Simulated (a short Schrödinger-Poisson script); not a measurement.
**Gated Al0.25Ga0.75N/GaN polarisation-induced gas**

Structure: gated Al0.25Ga0.75N/GaN polarisation-induced gas, at 20 K.

```
layer       material  thickness (nm)  Na (cm⁻³)
-----  -------------  --------------  ---------
1      Al0.25Ga0.75N              10          -
2                GaN            6000       9e14
```

Constants are typed, rounded textbook-type inputs, not results; the design itself was drawn at random and stands for no fabricated device. Al0.25Ga0.75N: permittivity 9.35, conduction-band edge (eV) 0.336, gap (eV) 3.91, electron mass (mₑ) 0.23, Nv at 300 K (cm⁻³) 4.6e19. GaN: permittivity 9.5, conduction-band edge (eV) 0, gap (eV) 3.43, Nv at 300 K (cm⁻³) 4.6e19.

Channel valleys (confinement mass, in-plane density-of-states mass, number): Γ 0.2, 0.2, 1. At the gate the conduction-band edge of layer 1 lies 0.97 eV − eVg above the Fermi level of the channel; the field vanishes at the back. Sheet of polarisation charge: +1.2e13 e/cm² at 10 nm from the gate. The barrier under the gate holds no holes. Gaps are held at their typed values at every temperature. Mesh 0.08 nm at interfaces.

From a short Schrödinger-Poisson script (our own, NumPy): 1D Poisson equation in equilibrium, electrons quantum, Hartree plus LDA exchange-correlation (BenDaniel-Duke, 40 states a valley, the channel's in-plane mass for all, wave functions free to enter the barrier), parabolic valleys, classical holes, full ionisation, no traps, pinning or gate leakage.

```tsv
Vg (V)	electrons (cm⁻²)	in the channel layer	C (μF/cm²)	Γ E0 (meV)	Γ E1 (meV)
0.5	9.70e12	8.73e12	0.774	-111.1	-5.0
0.35	8.98e12	8.18e12	0.768	-103.8	-3.5
0.2	8.27e12	7.60e12	0.762	-96.4	-2.0
0.05	7.55e12	7.01e12	0.757	-89.0	-0.4
-0.1	6.85e12	6.41e12	0.752	-81.4	1.8
-0.25	6.15e12	5.80e12	0.746	-73.5	5.5
-0.4	5.45e12	5.18e12	0.740	-65.2	9.9
-0.55	4.76e12	4.56e12	0.735	-57.0	14.0
-0.7	4.08e12	3.93e12	0.730	-48.8	17.9
-0.85	3.40e12	3.29e12	0.723	-40.6	21.4
-1	2.72e12	2.66e12	0.716	-32.6	24.4
-1.15	2.06e12	2.02e12	0.707	-24.6	26.9
-1.3	1.40e12	1.38e12	0.694	-16.7	28.6
-1.45	7.56e11	7.50e11	0.677	-9.0	29.1
-1.6	1.36e11	1.35e11	0.645	-0.8	27.6
```

Gate voltages with under 1e6 electrons/cm² are left out.

Subbands count from the Fermi level.
